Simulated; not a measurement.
**Effective masses and thermopower of zincblende ZnO under load (space group Imm2)**

```
CELL_PARAMETERS angstrom
     -0.00843     2.26551     2.29294
      2.26551    -0.00843     2.29294
      2.25708     2.25708     0.00000
ATOMIC_POSITIONS crystal
  Zn 0.00087 0.00087 0.99913
  O  0.74913 0.74913 0.75087
```

All values below come from r2SCAN with spin-orbit coupling, rigid bands (plane waves, PAW). Condition of this run: uniaxial stress along [110] of 1 GPa (compression positive) (the target of the relaxation). Geometry: cell and atoms relaxed with r2SCAN, then loaded as said.

The band gap is 1.10 eV and the electron conductivity mass (300 K, dilute) comes out as 0.196 mₑ. The hole conductivity mass (300 K, dilute) comes out as 1.69 (x), 1.69 (y), 1.76 (z) mₑ along the cubic axes (the load makes the in-plane directions [110] and [1-10] differ, which the equal x and y values hide) and the effective density of states N_c (300 K) is 2.1e18 cm⁻³. The effective density of states N_v (300 K) comes out as 7.6e19 cm⁻³ and the density-of-states mass, electrons is 0.190 mₑ. The density-of-states mass, holes is 2.1 mₑ and the Seebeck coefficient, n-type 1e19 cm⁻³, 300 K comes out as -112 μV/K. The best n-type power factor at 300 K for τ = 10 fs (best axis; densities from 1e16 to 1e21 cm⁻³ tried, whether or not they can be reached) is 1.68 μW/(cm·K²) at 1e19 cm⁻³. The Seebeck coefficient, p-type 1e19 cm⁻³, 300 K is 453 μV/K.

Rigid bands; masses and Seebeck coefficients take one relaxation time τ for all states and one kind of carrier; polarons and phonon drag are left out.

ZnO under load (space group Imm2) is not the form stable at room temperature and pressure; it is a metastable, high-pressure, high- or low-temperature or hypothetical form.
